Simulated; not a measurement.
Consider Be in the hcp (Mg type) structure (space group P6_3/mmc, No. 194; a = 2.2631 Å, c = 3.5631 Å).

The other end (x = 1) is Li in the hcp (Mg type) structure (space group P6_3/mmc, No. 194; a model cell): 20.98 Å³/atom, gap zero; this end may not be an ambient phase.

Computed with r2SCAN/PAW, no SOC, earlier PAW set.

Li replaces a fraction x of Be; each row is one arrangement (x, atoms in the cell, starting space group or random), fully relaxed.

One change was made to it. Results:

```tsv
quantity	base	after
deviation of the volume from the linear (Vegard-type) interpolation	–	-17.5 %
mixing energy (to 0.01 eV only: unlike meshes or grids)	–	+0.21 eV/atom
shortest interatomic distance	2.209 Å	2.210 Å
```

**Question.** Which change produced these results?
A. x(Li) = 0.667, 6 atoms, Cmcm
B. x(Li) = 0.375, 8 atoms, P3m1
C. x(Li) = 0.25, 8 atoms, P2_1/m

**Answer.** A, x(Li) = 0.667, 6 atoms, Cmcm. For comparison, the shortest interatomic distance in the other runs: x(Li) = 0.375, 8 atoms, P3m1 gives 2.246 Å; x(Li) = 0.25, 8 atoms, P2_1/m gives 2.195 Å.

Each cell is one ordered arrangement of few atoms, which overstates ordering effects compared with a random alloy. Stability against distortions was not tested. This is not the structure that Li has at room temperature and ambient pressure.
